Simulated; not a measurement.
Base system: CdSiP₂ in the chalcopyrite structure (space group I-42d, No. 122; a = 5.694 Å, c = 10.482 Å).

Level of theory: r2SCAN, PAW, cutoff 500 eV, no spin-orbit coupling.

One change was made to it. Results:

| quantity | base | after |
|---|---|---|
| shortest interatomic distance | 2.256 Å | 2.166 Å |
| band gap | 1.60 eV | 1.18 eV |

Task: Which of these changes matches the shifts?
A) pressure 30 GPa
B) pressure 15 GPa
C) pressure 4.5 GPa
D) pressure 0.9 GPa
E) pressure −1 GPa

Result: B, pressure 15 GPa. For comparison, the band gap in the other runs: pressure 4.5 GPa gives 1.48 eV; pressure 0.9 GPa gives 1.58 eV; pressure 30 GPa gives zero; pressure −1 GPa gives 1.63 eV.

A case with no gap was solved on a k-mesh chosen for an insulator, which is coarse for it. From pressure 30 GPa on, the axis ratios lie over 15 % from the base's, so the cell there is far from its starting form. Load acts through the strain it causes; cell and atoms are relaxed under it. Whether these cells are dynamically stable was not tested. Competing high-pressure phases were not computed. The final runs are not spin-polarised. A zero or small gap of CdSiP2 under pressure 30 GPa can be the functional's error rather than a property of the material.
